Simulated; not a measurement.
```yaml
crystal:
  lattice:
    - [3.21814, 0.00000, 0.00000]
    - [-1.60907, 2.78699, 0.00000]
    - [0.00000, 0.00000, 37.53443]
  atoms:
    - { symbol: Mg, position: [0.33333, 0.66667, 0.99807] }
    - { symbol: O, position: [0.33333, 0.66667, 0.05104] }
    - { symbol: Mg, position: [0.66667, 0.33333, 0.06866] }
    - { symbol: O, position: [0.66667, 0.33333, 0.12160] }
    - { symbol: Mg, position: [0.33333, 0.66667, 0.13931] }
    - { symbol: O, position: [0.33333, 0.66667, 0.19233] }
    - { symbol: Zn, position: [0.66667, 0.33333, 0.21126] }
    - { symbol: O, position: [0.66667, 0.33333, 0.26441] }
    - { symbol: Zn, position: [0.33333, 0.66667, 0.28289] }
    - { symbol: O, position: [0.33333, 0.66667, 0.33609] }
    - { symbol: Zn, position: [0.66667, 0.33333, 0.35459] }
    - { symbol: O, position: [0.66667, 0.33333, 0.40779] }
    - { symbol: Zn, position: [0.33333, 0.66667, 0.42628] }
    - { symbol: O, position: [0.33333, 0.66667, 0.47948] }
    - { symbol: Zn, position: [0.66667, 0.33333, 0.49797] }
    - { symbol: O, position: [0.66667, 0.33333, 0.55117] }
    - { symbol: Zn, position: [0.33333, 0.66667, 0.56966] }
    - { symbol: O, position: [0.33333, 0.66667, 0.62286] }
    - { symbol: Zn, position: [0.66667, 0.33333, 0.64135] }
    - { symbol: O, position: [0.66667, 0.33333, 0.69456] }
    - { symbol: Zn, position: [0.33333, 0.66667, 0.71305] }
    - { symbol: O, position: [0.33333, 0.66667, 0.76625] }
    - { symbol: Zn, position: [0.66667, 0.33333, 0.78474] }
    - { symbol: O, position: [0.66667, 0.33333, 0.83795] }
    - { symbol: Zn, position: [0.33333, 0.66667, 0.85642] }
    - { symbol: O, position: [0.33333, 0.66667, 0.90963] }
    - { symbol: Zn, position: [0.66667, 0.33333, 0.92821] }
    - { symbol: O, position: [0.66667, 0.33333, 0.98131] }
```

Calculation: PBE (plane waves to 420 eV, PAW). Spin–orbit coupling is left out; PBE gaps are too small against experiment. Its k-point mesh 9×9×1, Fermi–Dirac width 0.01 eV.

### Question
This cell holds two materials in layers. Name them, and give its gap.

### Answer
A (0001) superlattice of 3 layers of MgO and 11 of ZnO (both in the wurtzite type), in-plane lattice that of GaN; the cell holds Mg3O14Zn11 (MgO held in this type, which need not be the stable form).
```
Item                                                                                    Value
----------------------------------------------------------------------  ---------------------
strain of bulk ZnO held on this lattice, in plane and along the normal  -1.87 %, then +1.69 %
PBE gap of the superlattice over the mesh and listed points off it                    0.80 eV
```
